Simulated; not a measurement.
The parent structure is WSe2 (space group P6_3/mmc, No. 194; layered, stacked along the Cartesian z axis).

```yaml
crystal:
  lattice:
    - [3.27904, 0.00000, 0.00000]
    - [-1.63952, 2.83973, 0.00000]
    - [0.00000, 0.00000, 12.78623]
  atoms:
    - { symbol: W, position: [0.66667, 0.33333, 0.75000] }
    - { symbol: W, position: [0.33333, 0.66667, 0.25000] }
    - { symbol: Se, position: [0.66667, 0.33333, 0.38172] }
    - { symbol: Se, position: [0.33333, 0.66667, 0.88172] }
    - { symbol: Se, position: [0.33333, 0.66667, 0.61828] }
    - { symbol: Se, position: [0.66667, 0.33333, 0.11828] }
```

Cartesian axes are those of the cell as printed.

All numbers come from PBE-D3(BJ) (PAW, no spin-orbit coupling).

Strains are applied to the cell and any free atomic positions relax; under biaxial strain the out-of-plane vector relaxes too.

One change was made to it. Results:

The width of the top valence band shrinks by 0.09 eV (1.52 eV → 1.43 eV); the volume per atom falls by 0.19 Å³ to 19.65 Å³.

Task: Which change produced these results?
A. biaxial strain −2.40 %, plane normal [001], relaxed out of plane
B. biaxial strain −0.60 %, plane normal [001], relaxed out of plane
C. biaxial strain −3.00 %, plane normal [001], relaxed out of plane

Result: B, biaxial strain −0.60 %, plane normal [001], relaxed out of plane. For comparison, the volume per atom in the other runs: biaxial strain −3.00 %, plane normal [001], relaxed out of plane gives 18.89 Å³; biaxial strain −2.40 %, plane normal [001], relaxed out of plane gives 19.08 Å³.

With W present, leaving out spin-orbit coupling can change the band edges. The levels and masses belong to the bands next to the band gap. No phonon test of stability was made.
